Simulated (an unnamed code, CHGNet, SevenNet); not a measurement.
## Elastic constant C11 of cubic perovskite KMgF3: levels of theory against measurement

Reference value: 138 ± 0.2 GPa (measured, temperature not stated, no zero-point or thermal correction, sources range from 132 to 138; as tabulated in Vaitheeswaran et al. (2007), arXiv:cond-mat/0703621).

| level (code) | value (GPa) | cell (Å³/atom) | difference (%) |
|---|---|---|---|
| CHGNet 0.3.0 (CHGNet) | 102 | 13.40 | -26 |
| CHGNet-r²SCAN (CHGNet) | 117 | 12.58 | -15.2 |
| SevenNet-l3i5 (SevenNet) | 124 | 13.31 | -10.1 |
| LDA (unnamed code) | 167 | 11.94 | +21 |
| PBE (unnamed code) | 121 | 13.33 | -12.3 |
| PBEsol (unnamed code) | 138 | 12.72 | 0.0 |
| r²SCAN (unnamed code) | 149 | 12.61 | +8.0 |
| HSE06 (unnamed code) | 135 | 12.85 | -2.2 |

The reference's temperature isn't stated, so close values are not ranked against it. Off by more than 25 % (a bound picked here): CHGNet 0.3.0 (-26 %).

The measured value isn't corrected to a static lattice, so vibrations enter the comparison. A static lattice is as a rule stiffer than a warm one, by over a tenth in soft solids.  CHGNet 0.3.0, CHGNet-r²SCAN, SevenNet-l3i5, LDA, PBE, PBEsol, r²SCAN, HSE06: the relaxation could not lower the start's symmetry, so the cell can be a saddle point above a distorted one. Each level is taken at its own relaxed cell. Cutoffs differ between the levels. The unnamed code's density-functional and Hartree–Fock values are scalar-relativistic unless marked +SOC, with PAW data made under PBE.

Machine-learned potentials (CHGNet 0.3.0, CHGNet-r²SCAN, SevenNet-l3i5) are trained on DFT data, which may include these solids.

Differences are worked out from the printed values.

The unnamed code is a program for electronic structure.
